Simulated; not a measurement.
# Au, response to strain

Base system: Au in the fcc (Cu type) structure (space group Fm-3m, No. 225; a = 4.158 Å; relaxed with 0.1 eV smearing). Axes: x, y, z lie along the cube axes.

Strains are applied to the cell and any free atomic positions relax.

Method: PBE (PAW, no spin-orbit coupling).

Notes on the quantities. energy relative to the base: free energy F; pressure: mean of the normal stresses, compression positive.

| case | energy relative to the base | pressure | volume per atom |
|---|---|---|---|
| base | 0 meV/atom | 0.0 GPa | 17.97 Å³ |
| uniaxial strain ε_zz = −3.00 % | +8.2 meV/atom | 4.7 GPa | 17.43 Å³ |
| uniaxial strain ε_zz = −2.50 % | (withheld) | (withheld) | 17.52 Å³ |
| uniaxial strain ε_zz = −2.00 % | +3.5 meV/atom | 3.0 GPa | 17.61 Å³ |
| uniaxial strain ε_zz = −1.50 % | +2.0 meV/atom | 2.2 GPa | 17.70 Å³ |
| uniaxial strain ε_zz = −0.50 % | +0.2 meV/atom | 0.7 GPa | 17.88 Å³ |
| uniaxial strain ε_zz = +1.50 % | +1.8 meV/atom | -2.0 GPa | 18.24 Å³ |
| uniaxial strain ε_zz = +2.00 % | +3.2 meV/atom | -2.6 GPa | 18.33 Å³ |
| uniaxial strain ε_zz = +2.50 % | +5.0 meV/atom | -3.2 GPa | 18.42 Å³ |
| uniaxial strain ε_zz = +3.00 % | +7.1 meV/atom | -3.7 GPa | 18.51 Å³ |

Q: Complete the table.

A: 
- uniaxial strain ε_zz = −2.50 %, energy relative to the base: +5.6 meV/atom
- uniaxial strain ε_zz = −2.50 %, pressure: 3.8 GPa

No phonon test of stability was made.
